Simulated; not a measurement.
The parent structure is PtTe2 (space group P-3m1, No. 164; a = 4.009 Å, c = 4.960 Å; layered; relaxed with 0.1 eV smearing).

Structures relaxed with PBEsol-D3(BJ) (PAW; 420 eV plane waves; no spin-orbit coupling).

Base:

Simulated powder pattern, Co Kα, λ = 1.79026 Å (kinematic, ideal powder, no thermal factors, no anomalous dispersion; the 14 strongest lines at most, above 2 %, up to 2θ = 90°):

| 2θ (°) | I/Imax (%) | hkl |
|---|---|---|
| 20.79 | 19 | (001) |
| 29.88 | 4.7 | (100) |
| 36.69 | 100 | (011) |
| 52.66 | 42 | (102) |
| 53.05 | 39 | (110) |
| 57.59 | 8.7 | (111) |
| 65.56 | 3.0 | (003) |
| 66.23 | 19 | (201) |
| 73.69 | 9.6 | (103) |
| 78.01 | 14 | (022) |
| 89.14 | 8.7 | (113) |
| 89.76 | 18 | (121) |

Perturbation: an isotropic linear strain of −3.00 %, atoms relaxed at fixed cell.

Problem. How do the reflections move or split?

Solution. 
Simulated powder pattern, Co Kα, λ = 1.79026 Å (kinematic, ideal powder, no thermal factors, no anomalous dispersion; the 14 strongest lines at most, above 2 %, up to 2θ = 90°):

```csv
2θ (°),d (Å),I/Imax (%),hkl
21.44,4.811,15,(001)
30.83,3.368,4.6,(100)
37.86,2.759,100,(011)
54.42,1.957,40,(102)
54.82,1.944,37,(110)
59.54,1.803,6.7,(111)
67.86,1.604,3.9,(003)
68.56,1.589,19,(201)
76.37,1.448,7.1,(103)
80.91,1.379,14,(022)
```

The indices refer to the base's conventional cell; one index is shown for lines that coincide.

No phonon test of stability was made. All final runs are without spin polarisation.
